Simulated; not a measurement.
Defect: interstitial H in Nb2O5 (C2/c), charge state +1. Method: PBE, PAW (plane waves to 420 eV).

Cell of 112 host sites held at the relaxed PBE lattice; the Γ point alone; Fermi-Dirac width 0.01 eV, spin-restricted; finite-size errors left in. Static, classical nuclei. The charge state is imposed; whether it is stable for some Fermi level was not computed. Sites that were not tried may lie lower. The start lies 0.083 eV above the lowest site run (PBE).

The step: H moves alone to another site; the atom moves 1.43 Å along (-0.08, 0.00, -0.23) of the unit cell; the moving atom starts with neighbours O at 0.98 Å and ends with O at 0.98 Å. On the band's own sampling the forward barrier is 0.72 eV. Harmonic modes of the moving H atom alone, all others held, come from finite differences of 0.015 Å. The saddle point's order was not checked, and it lies on a symmetry element of the cell, where a band can be held.

Which three frequencies does the atom have at the start and at the saddle point?

start 9.5, 28.1, 103.1 THz; saddle point 37.7i, 36.2 and 38.6 THz.

What attempt frequency and zero-point change of the barrier follow from these modes alone, and what classical rate at 700 K?

ν = (9.5 × 28.1 × 103.1) / (36.2 × 38.6) ≈ 20 THz. The zero-point energy changes the barrier by h/2 × (74.8 − 140.7) THz = -0.136 eV. The classical rate is ν exp(−0.72/0.0603) ≈ 1e8 s⁻¹. One atom's modes give a rough prefactor, not that of the whole cell.
